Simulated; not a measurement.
A working input for a (001) slab of NaI (cut from a parent of space group no. 225; 8 atoms in the cell) (DFT, PBE, plane waves, PAW files):

Input:
```yaml
# NaI
crystal:
  lattice:
    - [4.47175300, 0.00000000, 0.00000000]
    - [-4.47175300, 4.47175300, 0.00000000]
    - [0.00000000, 0.00000000, 23.65600000]
  atoms:
    - { symbol: I, position: [1.00000000, 0.50000000, 0.43196700] }
    - { symbol: I, position: [0.00000000, 0.00000000, 0.29590800] }
    - { symbol: I, position: [1.00000000, 0.50000000, 0.70409200] }
    - { symbol: I, position: [0.00000000, 0.00000000, 0.56802900] }
    - { symbol: Na, position: [0.00000000, 0.00000000, 0.43196700] }
    - { symbol: Na, position: [1.00000000, 0.50000000, 0.29590800] }
    - { symbol: Na, position: [0.00000000, 0.00000000, 0.70409200] }
    - { symbol: Na, position: [1.00000000, 0.50000000, 0.56802900] }
basis:
  ecutwfc: 420.0 eV
kpoints:
  mp_grid: { grid: [5, 5, 1] }
hamiltonian:
  xc: pbe
  pseudopotentials: { paw: { folder: ./paw }, kind: paw }
scf:
  occupations: { method: methfessel_paxton, width: 0.272 eV }
output:
  forces: true
  eigenvalues: true
  stress: true
```

The run converged in 8 iterations: free energy E − TS (on the zero of these files) -36007.6634 eV; top of the valence band (on the code's own zero) -0.64 eV; gap on the k-point mesh 3.76 eV; pressure averaged over the cell with its vacuum 0.53 GPa; largest force (vector length) 0.214 eV/Å. Each of these slips is then made, one at a time:

(1)
```diff
+total_charge: -1.0
```

(2)
```diff
-    - [0.00000000, 0.00000000, 23.65600000]
+    - [0.00000000, 4.47175300, 0.00000000]
```

**Question.** What happens in each case?

**Answer.** 
(1) An unintended net charge. The run converged in 14 iterations without an error; against the sound input the largest force goes from 0.214 to 0.151 eV/Å and no clean gap remains on the mesh (levels overlap or are partly filled), against 3.76 eV before. The extra electron has to go above the gap. With a net charge in a periodic slab cell, forces and levels also depend on the thickness of the vacuum, so the new force is no property of the surface.

(2) Linearly dependent lattice vectors. The program stopped before any SCF iteration, with the message: Error: invalid value for `crystal.lattice`: the lattice is degenerate (Ω = 0 Å³): its volume is under 1e-10 Å³.

The starting cell comes from a database of computed structures (which also holds hypothetical and non-ambient phases and stackings), without a prior relaxation at this level. The slab is cut from that crystal, and its faces are unrelaxed. Its lattice was rescaled in the plane by a random factor within 2.5 % of one. Spin-orbit coupling is off. Spin polarisation is off, though cut faces can carry moments; a gap of a slab can lie between surface states.

Left out of this page: 3 runs of the series outside the window shown, repeating another row's setting, or not comparable.
